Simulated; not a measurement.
## A computed series for In2HgTe4: response to strain

Consider In2HgTe4 (space group I-4, No. 82).

```xyz
7
Lattice="-3.1157 3.1157 6.2023 3.1157 -3.1157 6.2023 3.1157 3.1157 -6.2023" Properties=species:S:1:pos:R:3 pbc="T T T"
In     0.0000     3.1157     3.1012
Hg     0.0000     0.0000     0.0000
Te     1.7527     1.3815     1.7335
Te     1.3815     4.4787    -1.7335
Te     1.3630     1.7342     7.9358
Te     1.7342    -1.3630     4.4688
In     0.0000     0.0000     6.2023
```

Strains are applied to the cell and any free atomic positions relax.

The values are results of PBEsol, PAW, 420 eV (scalar-relativistic without spin-orbit coupling), not measurements.

Notes on the quantities. pressure: mean of the normal stresses, compression positive.

```json
[
 {"isotropic strain (%)": "-3", "pressure (GPa)": "3.3"},
 {"isotropic strain (%)": "-2.25", "pressure (GPa)": "2.2"},
 {"isotropic strain (%)": "-1.5", "pressure (GPa)": "?"},
 {"isotropic strain (%)": "-0.75", "pressure (GPa)": "0.6"},
 {"isotropic strain (%)": "0", "pressure (GPa)": "0.0"}
]
```

Problem. Fit P = P₀ − Bδ + Cδ² with δ = (1 + ε)³ − 1 to the rows shown and predict the withheld row.

Solution. Least squares on the printed values gives P₀ = 0.0 GPa, B = 21.2 GPa (at held cell shape), C = 187 GPa (largest residual 0.0 GPa); this predicts 1.3 GPa, and the run gives 1.4 GPa, in agreement.

Stability against distortions was not tested.
